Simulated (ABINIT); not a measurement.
A self-consistent single point of SnTe (I4mm, 2 atoms in the cell) with ABINIT.

Method of the run: PBEsol, norm-conserving pseudopotentials (PseudoDojo nc-sr-04 PBEsol standard) (plane waves; ABINIT 10.0.3).

```yaml
crystal:
  lattice:
    - [0.00000, 3.14420, 3.14420]
    - [3.14420, 0.00000, 3.14420]
    - [3.14420, 3.14420, 0.00000]
  atoms:
    - { symbol: Sn, position: [0.00795, 0.00795, 0.99205] }
    - { symbol: Te, position: [0.50000, 0.50000, 0.50000] }
```

Reference input (self-consistent single point, DFT, PBEsol, plane waves, norm-conserving pseudopotentials (PseudoDojo nc-sr-04 PBEsol standard)): pseudos = [Sn.upf, Te.upf]; ecut = 41 Ha; ixc = -116133; occopt = 3; tsmear = 0.00036749 Ha; ngkpt = 3 3 3; nshiftk = 1; shiftk = 0 0 0; potentials = PseudoDojo nc-sr-04 PBEsol standard; nband = 21; kptopt = 1; nstep = 50. This run's input differs from it in these lines:

```diff
@@ -15,3 +15,3 @@
          0.5000000000    0.5000000000    0.5000000000
-ecut 41
+ecut 19
 ixc -116133
```

Output, abridged:

```
--- !BeginCycle
solver: {iscf: 7, nstep: 50, nline: 4, wfoptalg: 0, }
tolerances: {tolvrs: 1.00E-12, }
...

     iter   Etot(hartree)      deltaE(h)  residm     vres2
 ETOT  1  -181.22974500833    -1.812E+02 4.462E-01 9.700E+01
 ETOT  2  -181.84706784513    -6.173E-01 9.869E-03 5.461E+00
 ETOT  3  -181.84895697043    -1.889E-03 1.122E-03 4.037E-01
 ETOT  4  -181.84909854677    -1.416E-04 1.457E-03 1.134E-01
 ETOT  5  -181.84914623594    -4.769E-05 3.922E-04 6.194E-04
   [... 3 lines left out ...]
 ETOT  9  -181.84914645804    -5.875E-11 3.743E-05 3.280E-09
 ETOT 10  -181.84914645804     7.390E-13 4.171E-05 1.100E-10
 ETOT 11  -181.84914645804    -2.217E-12 1.130E-05 6.288E-12
 ETOT 12  -181.84914645804    -1.478E-12 1.120E-05 4.277E-13
 At SCF step   12       vres2   =  4.28E-13 < tolvrs=  1.00E-12 =>converged.

 Cartesian components of stress tensor (hartree/bohr^3)
  sigma(1 1)=  1.47555652E-02  sigma(3 2)=  0.00000000E+00
  sigma(2 2)=  1.47555652E-02  sigma(3 1)=  0.00000000E+00
  sigma(3 3)=  1.47522725E-02  sigma(2 1)=  0.00000000E+00

 ----iterations are completed or convergence reached----

 reduced coordinates (array xred) for    2 atoms
       0.007951000000      0.007951000000      0.992049000000
       0.500000000000      0.500000000000      0.500000000000
 cartesian forces (eV/Angstrom) at end:
    1      0.00000000000000     0.00000000000000     0.01480289030518
    2     -0.00000000000000    -0.00000000000000    -0.01480289030518
 frms,max,avg= 8.5464527E-03 1.4802890E-02   0.000E+00  0.000E+00  1.697E-04 e/A
   [... lines left out ...]
 Fermi (or HOMO) energy (hartree) =   0.16539   Average Vxc (hartree)=  -0.37276
 Fermi (or HOMO) energy (eV) =   4.50048   Average Vxc (eV)= -10.14325
   [... lines left out ...]
total_energy        : -1.81849146458041E+02
total_energy_eV     : -4.94836692888311E+03
band_energy         : -1.93790172198584E+01
...

-Cartesian components of stress tensor (GPa)         [Pressure= -4.3409E+02 GPa]
- sigma(1 1)=  4.34123645E+02  sigma(3 2)=  0.00000000E+00
- sigma(2 2)=  4.34123645E+02  sigma(3 1)=  0.00000000E+00
- sigma(3 3)=  4.34026770E+02  sigma(2 1)=  0.00000000E+00

 Calculation completed.
```

The run converged in 12 iterations. Against the reference run the free energy rises by 19.6 eV/atom, the pressure goes from -0.11 to -434.1 GPa, the largest force goes from 0.034 to 0.015 eV/Å and the gap on the mesh goes from 1.563 to 1.611 eV.

The starting cell has typed, rounded lattice constants, without a prior relaxation at this level. Its lattice was rescaled by up to half a per cent. One atom was moved a little off its site on purpose. Spin-orbit coupling is off. The Γ-centred 3×3×3 mesh misses the L point, where rocksalt SnTe has its narrow gap, so the gap on the mesh is far larger than the crystal's true gap. At the lowered cutoff the pressure carries the error of an incomplete plane-wave basis.
